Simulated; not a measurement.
Input and output of a relaxation of the atoms for LiAg (P4mm, 2 atoms in the cell) (unnamed code).

Computed with LDA (PW92), default PAW files made with PBE (plane waves; the unnamed code).

The change in words: one atom moved by 0.15 angstrom; relax: default → atoms; relax.f_tol: default → 0.001 eV/Å. Reference geometry:
```yaml
crystal:
  lattice:
    - [3.10713, 0.00000, 0.00000]
    - [0.00000, 3.10713, 0.00000]
    - [0.00000, 0.00000, 3.10713]
  atoms:
    - { symbol: Li, position: [0.50000, 0.50000, 0.50000] }
    - { symbol: Ag, position: [0.00000, 0.00000, 0.00000] }
```

Reference input (self-consistent single point, DFT, LDA (PW92), plane waves, default PAW files made with PBE): basis.ecutwfc = 420 eV; kpoints.mp_grid.grid = 11 11 11; hamiltonian.xc = lda; hamiltonian.pseudopotentials = {kind: paw} (the program's default PAW files); scf.occupations.method = fermi_dirac; scf.occupations.width = 0.1 eV. This run's input differs from it in these lines:

```diff
@@ -6,3 +6,3 @@
   atoms:
-    - { symbol: Li, position_ang: [1.553563, 1.553563, 1.553563] }
+    - { symbol: Li, position_ang: [1.553563, 1.553563, 1.703563] }
     - { symbol: Ag, position_ang: [0.000000, 0.000000, 0.000000] }
@@ -21,2 +21,4 @@
     width: 0.1
+relax:
+  f_tol: 0.001
 output:
```

Output, abridged:

```
   [... SCF lines of the steps left out ...]
relax step   1: F+E_penalty+E_count = -7660.18881091 eV  Δ(F+E_penalty+E_count) = +0.000e0 eV  max|allowed force component| = 3.811e-1 eV/Å  Δτ_max = 0.0000 Å  (6 SCF iters, dr2 threshold 1.00e-7 eV, accepted)
relax step   2: F+E_penalty+E_count = -7660.21742455 eV  Δ(F+E_penalty+E_count) = -2.861e-2 eV  max|allowed force component| = 1.808e-2 eV/Å  Δτ_max = 0.0714 Å  (5 SCF iters, dr2 threshold 9.08e-6 eV, accepted)
relax step   3: F+E_penalty+E_count = -7660.21742467 eV  Δ(F+E_penalty+E_count) = -1.193e-7 eV  max|allowed force component| = 1.822e-2 eV/Å  Δτ_max = 0.0000 Å  (5 SCF iters, accepted)
relax step   4: F+E_penalty+E_count = -7660.21748958 eV  Δ(F+E_penalty+E_count) = -6.491e-5 eV  max|allowed force component| = 2.797e-4 eV/Å  Δτ_max = 0.0035 Å  (4 SCF iters, dr2 threshold 2.07e-8 eV, accepted)
relax step   5: F+E_penalty+E_count = -7660.21748959 eV  Δ(F+E_penalty+E_count) = -8.997e-9 eV  max|allowed force component| = 2.965e-4 eV/Å  Δτ_max = 0.0000 Å  (3 SCF iters, accepted)
the relaxation is at rest under the 8 symmetry operations that the run kept from its start: a minimum is not shown …
Stability not checked: this state was not tested for a lower state beside it, because too few of the mixer's solves of this state at the end of the SCF gave a …
Free energy (F): -7660.217490 eV
Internal energy: -7660.197838 eV  (E = F + TS)
E sigma→0 (E₀):  -7660.207664 eV
Entropy (-TS):   -0.019651 eV (-9.826 meV/atom)
Fermi energy:    10.697400 eV
--- Forces (eV/Å), atoms counted from 1 ---
  atom   1  Li     0.00000000     0.00000000    -0.00029714
   [... lines left out ...]
  The stress holds the Pulay correction. Without it, at fixed plane waves, as pw.x and ABINIT print it: P = -2.8875 GPa
--- Relaxed structure (5 steps of the walk, 5 accepted, 0 SCFs on fresh bases) ---
  F+E_penalty+E_count = -7660.21748959 eV   max|allowed force component| = 2.965e-4 eV/Å
  atoms:
    - { symbol: Li, position: [0.5, 0.5, 0.5241567899332034] }
    - { symbol: Ag, position: [-1.5496072128932298e-35, 0.0, 0.02411933404760712] }
```

The run converged. 

Summary of the result:
Free energy E − TS (on the zero of these files): -7660.2175 eV
Fermi level (on the code's own zero): 10.70 eV
Pressure: -2.87 GPa
Relaxation steps: 5

The starting cell comes from a database of computed structures (which also holds hypothetical and non-ambient phases and stackings), without a prior relaxation at this level. Its lattice was rescaled by up to half a per cent. For this run, on top of that: one atom moved by 0.15 angstrom. The relaxation keeps the symmetry of its start, so its end need not be a minimum. The unnamed code's pressure includes its estimate of the finite-basis (Pulay) stress.

Keys are those of the unnamed code.
